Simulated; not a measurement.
AlZnInO₄ (model structure, started from the InGaZnO4 type, R3m, No. 160, 7 atoms in the cell)

Computed with dielectric-dependent PBEsol hybrid (plane waves, PAW).

Run with plane-wave cutoff 460 eV, 8×8×8 k mesh, Fermi–Dirac smearing 0.01 eV, exact-exchange fraction 0.242 as found, scalar-relativistic PAW data made under PBE.

Cell (relaxed with PBEsol):

```cif
data_Al3In3O12Zn3
_chemical_formula_sum 'In3 Al3 Zn3 O12'
_space_group_name_H-M_alt 'R3m :H'
_space_group_IT_number 160
_space_group_name_Hall 'R 3 -2"'
_cell_length_a 3.25603
_cell_length_b 3.25603
_cell_length_c 25.61640
_cell_angle_alpha 90.000
_cell_angle_beta 90.000
_cell_angle_gamma 120.000
loop_
_atom_site_label
_atom_site_type_symbol
_atom_site_symmetry_multiplicity
_atom_site_Wyckoff_symbol
_atom_site_fract_x
_atom_site_fract_y
_atom_site_fract_z
_atom_site_occupancy
In1 In 3 a 0.00000 0.00000 0.00428 1
Al1 Al 3 a 0.00000 0.00000 0.78720 1
Zn1 Zn 3 a 0.00000 0.00000 0.21838 1
O1 O 3 a 0.00000 0.00000 0.86085 1
O2 O 3 a 0.00000 0.00000 0.12050 1
O3 O 3 a 0.00000 0.00000 0.71383 1
O4 O 3 a 0.00000 0.00000 0.29495 1
```
(The calculation used a cell of 7 atoms; values per cell refer to that cell.)

For AlZnInO₄ (model structure, started from the InGaZnO4 type, R3m, No. 160, 7 atoms in the cell), the band gap comes out as 4.16 eV (on the SCF k mesh) and the smallest direct gap on the k points sampled comes out as 4.18 eV.

Note: the relaxation could raise the start's symmetry but not lower it, so the cell can be a saddle point; cell and atoms aren't relaxed at this level (largest force component 0.27 eV/Å, pressure -4.9 GPa).

Spin–orbit coupling is not included.

It cost roughly 16 core-minutes of CPU time.

A model structure was made by putting elements into a prototype or built by hand; it is no filed structure, need not be a known phase, and can be a saddle point held by its symmetry.
